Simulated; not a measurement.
Start of a relaxation of (MgSe)7/(CuBr)7 zinc blende (110) superlattice on Ge (MgSe held in this type, which need not be the stable form) (the substrate's cell is 0.3 % off cubic on its mesh, so the two in-plane strains differ):

```xyz
28
Lattice="4.0776 0.0000 0.0000 0.0000 5.7506 0.0000 0.0000 0.0000 29.4702" Properties=species:S:1:pos:R:3 pbc="T T T"
Mg     0.0000     0.0000     0.0000
Se     2.0388     1.4377     0.0000
Mg     2.0388     2.8753     2.1832
Se     0.0000     4.3130     2.1832
Mg     0.0000     0.0000     4.3665
Se     2.0388     1.4377     4.3665
Mg     2.0388     2.8753     6.5497
Se     0.0000     4.3130     6.5497
Mg     0.0000     0.0000     8.7330
Se     2.0388     1.4377     8.7330
Mg     2.0388     2.8753    10.9162
Se     0.0000     4.3130    10.9162
Mg     0.0000     0.0000    13.0994
Se     2.0388     1.4377    13.0994
Cu     2.0388     2.8753    15.2044
Br     0.0000     4.3130    15.2044
Cu     0.0000     0.0000    17.2312
Br     2.0388     1.4377    17.2312
Cu     2.0388     2.8753    19.2580
Br     0.0000     4.3130    19.2580
Cu     0.0000     0.0000    21.2848
Br     2.0388     1.4377    21.2848
Cu     2.0388     2.8753    23.3116
Br     0.0000     4.3130    23.3116
Cu     0.0000     0.0000    25.3384
Br     2.0388     1.4377    25.3384
Cu     2.0388     2.8753    27.3652
Br     0.0000     4.3130    27.3652
```

Level of theory: PBE (plane waves to 420 eV, PAW). Scalar-relativistic, without spin–orbit coupling. Its k-point mesh 6×4×1, Fermi–Dirac width 0.01 eV.

Held fixed: cell quantities a, b, angles; free forces relaxed under 0.02 eV/Å.

**Question.** What does it relax into, and how much energy is released?

**Answer.** The energy falls by 0.372 eV, and the end has space group Pmm2, which the start had and the run cannot lower.

```xyz
28
Lattice="4.0776 0.0000 0.0000 0.0000 5.7506 0.0000 0.0000 0.0000 29.5241" Properties=species:S:1:pos:R:3 pbc="T T T"
Mg     0.0000    -0.0595    -0.0118
Se     2.0388     1.4371    -0.0542
Mg     2.0388     2.7605     2.1492
Se     0.0000     4.2999     2.1499
Mg     0.0000    -0.1064     4.3563
Se     2.0388     1.4279     4.3594
Mg     2.0388     2.7694     6.5617
Se     0.0000     4.3041     6.5617
Mg     0.0000    -0.1064     8.7671
Se     2.0388     1.4279     8.7640
Mg     2.0388     2.7605    10.9742
Se     0.0000     4.2999    10.9735
Mg     0.0000    -0.0595    13.1352
Se     2.0388     1.4371    13.1776
Cu     2.0388     2.7912    15.0807
Br     0.0000     4.3018    15.3671
Cu     0.0000     0.1304    17.3312
Br     2.0388     1.5196    17.2895
Cu     2.0388     2.9620    19.3046
Br     0.0000     4.3853    19.3158
Cu     0.0000     0.0957    21.3237
Br     2.0388     1.5129    21.3237
Cu     2.0388     2.9620    23.3428
Br     0.0000     4.3853    23.3317
Cu     0.0000     0.1304    25.3163
Br     2.0388     1.5196    25.3579
Cu     2.0388     2.7912    27.5668
Br     0.0000     4.3018    27.2803
```
